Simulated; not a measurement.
Consider the energy of configuration A over configuration B. The value is E(A) − E(B).

Cell A: a slab of Au (fcc, Fm-3m) cut along (111), 38 atoms, hexagonal cell of 8.82 Å (67.4 Å²), symmetry P3m1, 12.2 Å thick under 14 Å of vacuum, in-plane vectors held at the crystal's; planes from bottom to top: Au9 × 4 | O | N, its two faces unlike (dipole correction applied); added, foreign or displaced atoms, above the top plane: NO with no bond to the solid, its nearest contact O···Au 3.84 Å; spin state with PBE: parallel moments, net moment 0.9 μB a cell, k-point mesh 5×5×1.
```yaml
crystal:
  lattice:
    - [8.82078, 0.00000, 0.00000]
    - [4.41039, 7.63902, 0.00000]
    - [0.00000, 0.00000, 26.41248]
  atoms:
    - { symbol: Au, position: [0.00000, 0.00000, 0.29974] }
    - { symbol: Au, position: [0.33333, 0.00000, 0.29974] }
    - { symbol: Au, position: [0.66667, 0.00000, 0.29974] }
    - { symbol: Au, position: [0.00000, 0.33333, 0.29973] }
    - { symbol: Au, position: [0.33333, 0.33333, 0.29974] }
    - { symbol: Au, position: [0.66667, 0.33333, 0.29974] }
    - { symbol: Au, position: [0.00000, 0.66667, 0.29974] }
    - { symbol: Au, position: [0.33333, 0.66667, 0.29974] }
    - { symbol: Au, position: [0.66667, 0.66667, 0.29974] }
    - { symbol: Au, position: [0.11110, 0.11113, 0.39064] }
    - { symbol: Au, position: [0.44444, 0.11111, 0.39065] }
    - { symbol: Au, position: [0.77778, 0.11111, 0.39065] }
    - { symbol: Au, position: [0.11110, 0.44444, 0.39064] }
    - { symbol: Au, position: [0.44444, 0.44445, 0.39065] }
    - { symbol: Au, position: [0.77779, 0.44444, 0.39064] }
    - { symbol: Au, position: [0.11111, 0.77778, 0.39065] }
    - { symbol: Au, position: [0.44444, 0.77778, 0.39065] }
    - { symbol: Au, position: [0.77778, 0.77777, 0.39065] }
    - { symbol: Au, position: [0.88889, 0.22222, 0.48069] }
    - { symbol: Au, position: [0.22222, 0.22222, 0.48069] }
    - { symbol: Au, position: [0.55553, 0.22226, 0.48069] }
    - { symbol: Au, position: [0.88889, 0.55555, 0.48069] }
    - { symbol: Au, position: [0.22222, 0.55556, 0.48065] }
    - { symbol: Au, position: [0.55555, 0.55556, 0.48065] }
    - { symbol: Au, position: [0.88893, 0.88887, 0.48069] }
    - { symbol: Au, position: [0.22222, 0.88888, 0.48065] }
    - { symbol: Au, position: [0.55553, 0.88887, 0.48069] }
    - { symbol: Au, position: [0.00002, 0.99998, 0.57166] }
    - { symbol: Au, position: [0.33333, 0.99998, 0.57166] }
    - { symbol: Au, position: [0.66667, 0.00000, 0.57168] }
    - { symbol: Au, position: [0.00000, 0.33333, 0.57168] }
    - { symbol: Au, position: [0.33333, 0.33336, 0.57166] }
    - { symbol: Au, position: [0.66665, 0.33336, 0.57166] }
    - { symbol: Au, position: [0.00002, 0.66666, 0.57166] }
    - { symbol: Au, position: [0.33333, 0.66667, 0.57149] }
    - { symbol: Au, position: [0.66665, 0.66666, 0.57166] }
    - { symbol: O, position: [0.33333, 0.66667, 0.71706] }
    - { symbol: N, position: [0.33333, 0.66667, 0.76055] }
```

Cell B: a slab of Au (fcc, Fm-3m) cut along (111), 38 atoms, hexagonal cell of 8.82 Å (67.4 Å²), symmetry P3m1, 12.0 Å thick under 14 Å of vacuum, in-plane vectors held at the crystal's; planes from bottom to top: Au9 × 4 | N | O, its two faces unlike (dipole correction applied); added, foreign or displaced atoms, above the top plane: NO with no bond to the solid, its nearest contact N···Au 3.65 Å; spin state with PBE: parallel moments, net moment 0.9 μB a cell, k-point mesh 5×5×1.
```yaml
crystal:
  lattice:
    - [8.82078, 0.00000, 0.00000]
    - [4.41039, 7.63902, 0.00000]
    - [0.00000, 0.00000, 26.41248]
  atoms:
    - { symbol: Au, position: [0.99997, 0.00003, 0.30016] }
    - { symbol: Au, position: [0.33333, 0.00003, 0.30016] }
    - { symbol: Au, position: [0.66667, 0.00000, 0.30016] }
    - { symbol: Au, position: [0.00000, 0.33333, 0.30016] }
    - { symbol: Au, position: [0.33333, 0.33331, 0.30016] }
    - { symbol: Au, position: [0.66670, 0.33331, 0.30016] }
    - { symbol: Au, position: [0.99997, 0.66666, 0.30016] }
    - { symbol: Au, position: [0.33333, 0.66667, 0.30017] }
    - { symbol: Au, position: [0.66670, 0.66666, 0.30016] }
    - { symbol: Au, position: [0.11111, 0.11111, 0.39107] }
    - { symbol: Au, position: [0.44445, 0.11111, 0.39109] }
    - { symbol: Au, position: [0.77777, 0.11111, 0.39109] }
    - { symbol: Au, position: [0.11111, 0.44444, 0.39107] }
    - { symbol: Au, position: [0.44445, 0.44443, 0.39106] }
    - { symbol: Au, position: [0.77778, 0.44444, 0.39107] }
    - { symbol: Au, position: [0.11109, 0.77779, 0.39106] }
    - { symbol: Au, position: [0.44445, 0.77779, 0.39106] }
    - { symbol: Au, position: [0.77777, 0.77779, 0.39109] }
    - { symbol: Au, position: [0.88890, 0.22223, 0.48105] }
    - { symbol: Au, position: [0.22221, 0.22223, 0.48105] }
    - { symbol: Au, position: [0.55556, 0.22221, 0.48107] }
    - { symbol: Au, position: [0.88890, 0.55554, 0.48105] }
    - { symbol: Au, position: [0.22219, 0.55552, 0.48103] }
    - { symbol: Au, position: [0.55563, 0.55552, 0.48103] }
    - { symbol: Au, position: [0.88888, 0.88890, 0.48107] }
    - { symbol: Au, position: [0.22219, 0.88896, 0.48103] }
    - { symbol: Au, position: [0.55556, 0.88890, 0.48107] }
    - { symbol: Au, position: [0.99992, 0.00008, 0.57205] }
    - { symbol: Au, position: [0.33333, 0.00008, 0.57205] }
    - { symbol: Au, position: [0.66667, 0.00000, 0.57206] }
    - { symbol: Au, position: [0.00000, 0.33333, 0.57206] }
    - { symbol: Au, position: [0.33333, 0.33326, 0.57205] }
    - { symbol: Au, position: [0.66674, 0.33326, 0.57205] }
    - { symbol: Au, position: [0.99992, 0.66666, 0.57205] }
    - { symbol: Au, position: [0.33333, 0.66667, 0.57177] }
    - { symbol: Au, position: [0.66674, 0.66666, 0.57205] }
    - { symbol: N, position: [0.33333, 0.66667, 0.70988] }
    - { symbol: O, position: [0.33333, 0.66667, 0.75343] }
```

All numbers come from an electronic-structure code, plane waves with PAW, its PAW set soft_1, cutoff 420 eV, 500 eV for r2SCAN. The structures are at rest with PBE, within the held lattices; other levels are single points on them. Neutral cells; Fermi-Dirac smearing of at most 0.10 eV in the solids, energies taken to zero width. The lattices are those relaxed with PBE, so at other levels the solids can be strained, which adds to the spread. Both cells are relaxed on a coarser mesh till forces fall under 0.03 eV/Å, cell B from a start prepared with the learned potential CHGNet. A dispersion term (D3(BJ), or D4 for r2SCAN) was computed beside these levels and is taken off wherever the name lacks it. No zero-point or thermal terms. Cells are local rest points, mostly with their start's symmetry. Spin-orbit coupling is left out. No search over spin orders was made beyond those shown. Values are for these cell sizes. Small moments in a metal shrink under a smearing of 0.1 eV, so the spin state is less sure. Cell A has symmetry P3m1 and got no random move, so less symmetric positions, which may lie lower, weren't tried. Cell B has symmetry P3m1 and got no random move, so less symmetric positions, which may lie lower, weren't tried.

What is the computed value (PBE)?

0.01 eV for A less B, too close to call. In both cells NO is held upright by symmetry and sits unbound, far above the surface, so the value doesn't tell which end NO would bind to gold with.

List the value at the remaining levels and say how far they part.


```csv
Level,value (eV),less PBE
r2SCAN,0.02,0.01
```

The levels span only 0.01 eV, too little to tell them apart.
